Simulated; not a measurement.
AlN under a change: 6 layers

Take AlN in the zinc blende structure (space group F-43m, No. 216; a = 4.4025 Å) as the base. Axes: x, y, z lie along the cube axes.

Now apply this change: a free-standing slab of 6 layers (12 atoms, 2 a layer) is cut normal to [110], with 15 Å of vacuum and the in-plane cell held at bulk.

Calculations: PBE, without spin-orbit coupling, earlier PAW set. k-mesh 11×8×1 (Γ-centred); smearing 0.05 eV (Fermi–Dirac), for the changed cell.

| quantity | base | changed | shift |
|---|---|---|---|
| layer's space group (with vacuum) | – | Pmn2_1 (No. 31) | – |
| shortest interatomic distance | 190.6 pm | 179.4 pm | -11.2 pm |
| band gap | 3.31 eV | 2.57 eV | -0.74 eV |
| gap character | – | indirect, k = (0.455, 3/8, 0) in the run's primitive reciprocal basis → Γ | – |
| excess energy per area of both faces (slab less bulk energy over the cell's area: twice a surface energy) | – | 4.45 J/m² | – |
| change of the spacing d12 from its bulk value of 1.557 Å | – | -8.9 % | – |
| change of the spacing d23 from its bulk value of 1.557 Å | – | +2.3 % | – |

Final structure:

```xyz
12
Lattice="3.1131 0.0000 0.0000 0.0000 4.4025 0.0000 0.0000 0.0000 22.7826" Properties=species:S:1:pos:R:3 pbc="T T T"
N      2.3348     2.1387     7.5128
Al     0.7783     1.2677     7.7039
N      3.8913     4.3633     9.0473
Al     2.3348     3.2802     9.0058
N      5.4479     6.5832    10.6084
Al     3.8913     5.4802    10.6292
N      7.0044     8.7845    12.1742
Al     5.4479     7.6814    12.1534
N      8.5609    10.9671    13.7353
Al     7.0044     9.8840    13.7769
N     10.1174    13.1450    15.2698
Al     8.5609    12.2740    15.0787
```

Slab and bulk use different k-meshes, which limits the precision of the excess energy. Whether these cells are dynamically stable was not tested. This is not the structure that AlN has at room temperature and ambient pressure. Labels are those of the standard path for the cell's own space group.
